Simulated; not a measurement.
Partial pair distribution functions of a relaxed model of amorphous Si$_{34}$N$_{36}$, broadened by 0.06 Å; density 2.89 g/cm³. Level of theory: PBE, scalar-relativistic without spin-orbit coupling (plane waves to 420 eV, PAW). The usual formal charges leave 28 electrons over, so the level spacing at the Fermi energy parts defect or band states and needn't be the band gap.

The cell was made by melting and quenching with the CHGNet potential and then relaxed with DFT. N atoms were pushed apart under 1.9 Å during the dynamics, to hinder bonds among them. It is the lowest in DFT energy of 2 quenches. It is a model cell: composition and starting density were chosen by hand, and all elements were melted together. No dispersion term was used. A short ab initio anneal came between quench and relaxation. Its density started from a set value of 2.98 and ended at 2.89 g/cm³. The simulated quench (nominally 300 K/ps over its main leg) is rapid and tends to freeze in more defects than a deposited or slowly cooled glass has. One small periodic cell is one sample of the glass; other quenches scatter about these values. The volume was free in the relaxation, at fixed shape. Stress components on the final sampling reach 5.6 GPa. On a 2×2×2 Γ-centred mesh force components of up to 0.16 eV/Å stay, since the relaxation ran on the zone centre alone.

```csv
r (Å),g Si-N,g Si-Si,g N-N
1.45,0.01,0.00,0.00
1.55,0.35,0.00,0.00
1.65,3.33,0.00,0.00
1.75,8.66,0.00,0.00
1.85,4.81,0.00,0.00
1.95,1.36,0.00,0.00
2.05,0.31,0.00,0.00
2.15,0.08,0.12,0.00
2.25,0.05,0.55,0.00
2.35,0.00,0.81,0.11
2.45,0.00,1.31,0.43
2.55,0.02,0.97,1.13
2.65,0.12,0.86,1.97
2.75,0.28,0.77,2.84
2.85,0.43,1.34,3.14
2.95,0.58,2.35,3.14
3.05,0.75,2.35,2.56
3.15,1.00,2.04,1.32
3.25,0.91,1.71,0.78
3.35,0.95,1.05,0.53
3.45,1.13,0.63,0.59
3.55,1.30,0.43,0.40
3.65,1.29,0.64,0.49
3.75,1.22,0.85,0.51
3.85,1.45,0.81,0.67
3.95,1.32,0.90,0.94
4.05,1.09,0.69,0.68
4.15,1.07,0.51,0.40
4.25,1.32,0.84,0.33
4.35,1.34,0.91,0.55
4.45,1.42,0.88,0.75
4.55,1.19,1.02,0.94
4.65,0.94,0.92,1.14
```

Within 2.28 Å each Si has 3.24 N neighbours on average.
